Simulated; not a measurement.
Start of a relaxation of bcc W (0 0 1) on zinc-blende InSb (0 0 1) (film strained to the substrate, started from cuts of the bulks and a machine-learned relaxation; slabs In4Sb4 and W12, which can lie off the formulas), prepared with a machine-learned potential:

```yaml
crystal:
  lattice:
    - [4.69343, 0.00000, 0.02145]
    - [0.00000, 4.69343, -0.03177]
    - [2.52990, 0.62294, 21.07095]
  atoms:
    - { symbol: In, position: [0.94116, 0.95176, 0.24792] }
    - { symbol: In, position: [0.76531, 0.42976, 0.04919] }
    - { symbol: In, position: [0.06048, 0.98046, 0.52966] }
    - { symbol: In, position: [0.16237, 0.40911, 0.39573] }
    - { symbol: Sb, position: [0.96501, 0.45878, 0.17407] }
    - { symbol: Sb, position: [0.27811, 0.93211, 0.03997] }
    - { symbol: Sb, position: [0.55767, 0.48337, 0.53660] }
    - { symbol: Sb, position: [0.40518, 0.91596, 0.33505] }
    - { symbol: W, position: [0.97680, 0.96688, 0.67905] }
    - { symbol: W, position: [0.47643, 0.46731, 0.67983] }
    - { symbol: W, position: [0.01388, 0.47306, 0.61401] }
    - { symbol: W, position: [0.51363, 0.97457, 0.61392] }
    - { symbol: W, position: [0.89506, 0.95292, 0.82285] }
    - { symbol: W, position: [0.39522, 0.45291, 0.82288] }
    - { symbol: W, position: [0.93384, 0.45959, 0.75458] }
    - { symbol: W, position: [0.43334, 0.95962, 0.75451] }
    - { symbol: W, position: [0.81810, 0.93895, 0.96363] }
    - { symbol: W, position: [0.31553, 0.43942, 0.96321] }
    - { symbol: W, position: [0.85238, 0.44552, 0.89838] }
    - { symbol: W, position: [0.35425, 0.94587, 0.89747] }
```

These are PBE (plane waves to 420 eV, PAW) values and carry that method's errors. Spin–orbit coupling is left out; the runs are not spin-polarised. Its k-point mesh 7×7×1, Fermi–Dirac width 0.05 eV.

Held fixed: cell quantities a, b, gamma; free forces relaxed under 0.04 eV/Å.

Question: What does it relax into, and how much energy is released?

Answer: The energy falls by 1.114 eV, and the end has space group P1.

```yaml
crystal:
  lattice:
    - [4.69105, -0.00197, 0.15079]
    - [-0.00379, 4.69027, 0.17482]
    - [3.10825, 1.54908, 21.23696]
  atoms:
    - { symbol: In, position: [0.56136, 0.77966, 0.23631] }
    - { symbol: In, position: [0.74424, 0.36870, 0.05612] }
    - { symbol: In, position: [0.19457, 0.13286, 0.52403] }
    - { symbol: In, position: [0.13571, 0.20125, 0.39393] }
    - { symbol: Sb, position: [0.85896, 0.30697, 0.18178] }
    - { symbol: Sb, position: [0.25283, 0.87000, 0.05202] }
    - { symbol: Sb, position: [0.68732, 0.63144, 0.52724] }
    - { symbol: Sb, position: [0.02045, 0.73515, 0.32536] }
    - { symbol: W, position: [0.06114, 0.05612, 0.67839] }
    - { symbol: W, position: [0.56168, 0.55624, 0.67817] }
    - { symbol: W, position: [0.11388, 0.58893, 0.61256] }
    - { symbol: W, position: [0.61337, 0.08910, 0.61274] }
    - { symbol: W, position: [0.94310, 0.98340, 0.82485] }
    - { symbol: W, position: [0.44346, 0.48352, 0.82452] }
    - { symbol: W, position: [0.99969, 0.51851, 0.75447] }
    - { symbol: W, position: [0.49944, 0.01840, 0.75471] }
    - { symbol: W, position: [0.82921, 0.91302, 0.96713] }
    - { symbol: W, position: [0.33014, 0.41274, 0.96627] }
    - { symbol: W, position: [0.88196, 0.44600, 0.90090] }
    - { symbol: W, position: [0.38124, 0.94591, 0.90100] }
```
